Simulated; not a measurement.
Te on the P site (broken-bond start) in zinc-blende AlP

Level of theory: PBE, PAW (plane waves to 420 eV). The supercell holds 64 host sites (2×2×2 repeats of the unit cell), with a 2×2×2 shifted k-point sampling for the final energies. Sites at the start: the P site; started 0.95 Å off site, one bond broken. Charged cells carry a point-charge image correction with potential alignment at far atoms. Dielectric constants: PBE linear response of the host. Host gap at this level: 1.63 eV. Finite-size and sampling errors can reach tenths of an eV here. PBE underestimates the host's gap, which shifts levels and can delocalise carriers. Spin–orbit coupling is left out, which matters for these heavy elements. Each state is the lowest found from its start.

Formation energies E_f are given with the Fermi level at the valence-band maximum. Chemical conditions: Al-rich (Δμ(P) = -1.26 eV, Δμ(Te) = -0.46 eV, bounded by Al2Te5 (C2/m); only phases computed here count, gases as isolated molecules at 0 K). The known telluride Al2Te3, richer in Al, doesn't set the bound here; in equilibrium with Al metal it would hold Δμ(Te) lower and raise E_f. Reference phases: P: black phosphorus, Te: trigonal Te.

```csv
charge,moment (μB),largest move off a lattice site (Å),image correction with alignment (eV),"E_f, Al-rich (eV)"
+1,not spin-polarised,0.28,0.34,-0.89
0*,1.0,0.30,–,–
−1*,not spin-polarised,0.32,–,–
```

* At this level the carrier isn't localised at the defect: at charge 0 electrons occupy the conduction band; at charge −1 electrons occupy the conduction band. Such a state is shallow or no state of the defect, and this cell gives it no level.

The broken bond closed again in all three charge states: Te relaxed back to the P site, with four nearly equal Te–Al bonds (2.66 Å at +1, 2.68 Å at 0, 2.71 Å at −1). No other site or start that was run ended lower by more than 0.1 eV.

Flagged in the runs: a doubtful potential alignment, a strain field that reaches the edge of the cell.
